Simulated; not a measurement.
Results of PBE0 (PAW) for A15 Nb₃Sn (cubic form, which distorts at low temperature).

Numerical settings: plane-wave cutoff 460 eV, 6×6×6 k mesh, Fermi–Dirac smearing 0.05 eV, no spin polarisation, scalar-relativistic PAW data made under PBE.

Computed at the level's own relaxed cell.

Question: Predict the volume per atom, bulk modulus and equilibrium lattice constant a.

Answer: 
* **volume per atom**: 18.49 Å³/atom
* **bulk modulus**: 174 GPa
* **equilibrium lattice constant a**: 5.289 Å

Measured, for comparison: equilibrium volume per atom 18.49 Å³/atom, lattice constant a 5.289 Å (temperature not stated, no zero-point or thermal correction; as tabulated in Priinits et al. (2024), arXiv:2406.00817); bulk modulus 165 GPa (4 K, zero-point motion not removed; as tabulated in Lu and Klein (1997), arXiv:cond-mat/9704251). Computed (rounded) less measured: equilibrium volume per atom 0.0 %, bulk modulus +5 %, lattice constant a 0.0 %.

Note: the run has no spin polarisation, so it can have missed a magnetic state; symmetry holds this phase in the static calculation, where it need not be a minimum.

Spin–orbit coupling is not included.
